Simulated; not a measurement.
Zn2SnO4 (Fd-3m), PBEsol with spin-orbit coupling, rigid bands. Condition of this run: spin-orbit coupling switched on. Band gap 0.45 eV, N_c = 2.00e18 cm⁻³ and N_v = 5.41e20 cm⁻³ at 300 K, conductivity masses of 0.187 mₑ (electrons) and 3.48 mₑ (holes). Take k_BT = 0.02585 eV.

**Question.** What thermal injection velocity √(2k_BT/πm) limits a ballistic channel?

**Answer.** 1.24e7 cm/s for electrons and 2.88e6 cm/s for holes, a ratio of √(m_h/m_e) = 4.31, for dilute carriers.

**Question.** A film of it is 5 nm thick. Estimate the confinement energies in an infinite well.

**Answer.** ħ²π²/(2m t²) = 0.376 eV·nm²/(m/mₑ × t²) gives 80.4 meV for electrons and 4.32 meV for holes, so the gap would widen to about 0.53 eV. Finite barriers and nonparabolic bands lower this, and with several valleys or bands the heaviest mass along the normal sets the lowest level, not this average.

**Question.** Find the intrinsic carrier density and the intrinsic Fermi level.

**Answer.** n_i = √(N_c N_v) exp(−E_g/2k_BT) = 3.29e19 × exp(−8.70) = 5.5e15 cm⁻³. The level lies (k_BT/2) ln(N_v/N_c) = 72 meV from mid-gap (positive towards the conduction band). Each 0.1 eV added to the gap lowers n_i by a factor of 6.9.

Rigid bands with the computed gap, which PBEsol typically puts well too low in oxides, so the intrinsic density is far too high as an estimate for a real sample; masses take one relaxation time for all states.

The cell is a hypothetical normal spinel, with all Sn on tetrahedral and all Zn on octahedral sites. Real Zn2SnO4 is an inverse spinel, with Zn on the tetrahedral sites and Zn and Sn sharing the octahedral ones, so its gap and masses can differ.
